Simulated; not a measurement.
W (bcc), cell W54, with the crystal as the starting point, held near 4 GPa [in the run: it stayed crystalline; mean temperature 298 K (target 300 K)]; MD at a mean temperature of 298 K and a mean pressure of 4.2 GPa, 6.3 ps sampled (in preparation the cell's shape was held), k-points: one point, (1/4, 1/4, 1/4), no spin polarisation or spin-orbit coupling.

Prepared at the same level. The single k-point off the zone centre breaks the cell's symmetry and adds a spurious shear stress. On the run's last frame a denser k-mesh moved the forces by 0.094 eV/Å rms, the static pressure by -0.30 GPa and the free energy by 2 meV/atom, which is about how far such values are converged. Warnings of the run: stress scf threshold loose, symmetry auto disabled.

Task: Estimate the coordination of W (bonds up to W-W 2.98 Å); first peak of g(r); volume per atom; density; W-W-W angle that the program with PBE returns for this input.

Result: 
* **coordination of W (bonds up to W-W 2.98 Å)**: 8.00 (8-fold 100 %)
* **first peak of g(r)**: 2.75 Å, height 9.4
* **volume per atom**: 16.0 Å³
* **density**: 19.07 g/cm³
* **W-W-W angle**: mean 103°, spread 36°, most frequent near 70°
